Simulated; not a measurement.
Levels about the gap of amorphous Si$_{24}$O$_{48}$C (73 atoms in a cell of 1097 Å³, 2.20 g/cm³; zone centre alone, so wide bands show as single levels with stretches between that a denser mesh fills), at the geometry that PBE relaxed, where it gives -1.4 GPa on a denser mesh. The participation number counts the atoms over which a state spreads; weights are charges in smoothed Voronoi cells. The levels come from a single point, so bond lengths are those of that geometry. Method of the levels: r2SCAN, scalar-relativistic without spin-orbit coupling. Sampling: the zone centre alone; Fermi-Dirac width 0.01 eV; collinear spin, started from moments on atoms (at the end a net moment of 2.0 μB). At PBE the levels at both edges of the gap are localised (band-tail or defect states), and the nearest spread-out levels lie 5.1 eV apart at the zone centre. Under r2SCAN a force component of 1.2 eV/Å acts on one Si atom at this geometry, so it is far from relaxed for the state shown, and no check for a lower spin state was made.

Preparation: random packing, a CHGNet melt and quench, and a DFT relaxation. O atoms were pushed apart under 1.9 Å during the dynamics, to hinder bonds among them. The hot cell started wider than the set density and was brought back towards it in steps. It is the lowest in DFT energy of 2 quenches. It is a model cell: composition and starting density were chosen by hand, and all elements were melted together. No dispersion term was used. Its density started from a set value of 2.20 and ended at 2.20 g/cm³. The quench (nominally 480 K/ps over its main leg) was far faster than any real one, so the model tends to hold more defects than a real film. One small periodic cell is one sample of the glass; other quenches scatter about these values. The volume was held where the preparation left it and the shape relaxed, at a PBE pressure of -1.4 GPa (tension). Stress components on the final sampling reach 1.7 GPa. On a 2×2×2 Γ-centred mesh PBE force components of up to 0.12 eV/Å stay, since the relaxation ran on the zone centre alone. Cycles of charging lowered its energy after that relaxation.

| E - E(highest filled), eV | filling | spin | participation number | largest on | weight O | weight Si | weight C |
|---|---|---|---|---|---|---|---|
| -4.13 | filled | dn | 14.4 | O, 2 neighbours | 0.96 | 0.04 | 0.00 |
| -3.73 | filled | up | 5.6 | O, 2 neighbours | 0.96 | 0.04 | 0.00 |
| -3.71 | filled | dn | 5.5 | O, 2 neighbours | 0.96 | 0.04 | 0.00 |
| -1.91 | filled | up | 3.9 | Si, 3 neighbours | 0.40 | 0.49 | 0.11 |
| -1.53 | filled | up | 4.5 | C, 2 neighbours | 0.48 | 0.17 | 0.35 |
| -0.60 | filled | up | 2.8 | Si, 3 neighbours | 0.39 | 0.60 | 0.00 |
| 0.00 | filled | dn | 6.4 | Si, 3 neighbours | 0.43 | 0.52 | 0.05 |
| 0.30 | empty | dn | 5.6 | Si, 3 neighbours | 0.36 | 0.58 | 0.06 |
| 0.74 | empty | dn | 4.6 | C, 2 neighbours | 0.43 | 0.18 | 0.39 |
| 1.59 | empty | up | 17.7 | Si, 4 neighbours | 0.60 | 0.39 | 0.01 |
| 1.70 | empty | dn | 16.7 | Si, 4 neighbours | 0.56 | 0.39 | 0.04 |
| 2.52 | empty | up | 4.4 | C, 2 neighbours | 0.49 | 0.10 | 0.42 |
| 2.70 | empty | dn | 30.6 | Si, 4 neighbours | 0.63 | 0.36 | 0.01 |
| 2.73 | empty | up | 24.0 | Si, 4 neighbours | 0.59 | 0.30 | 0.11 |

Most localised among these is the filled level at -0.60 eV, on a Si atom, which has 3 neighbours (O 1.69 Å, O 1.72 Å, O 1.73 Å).
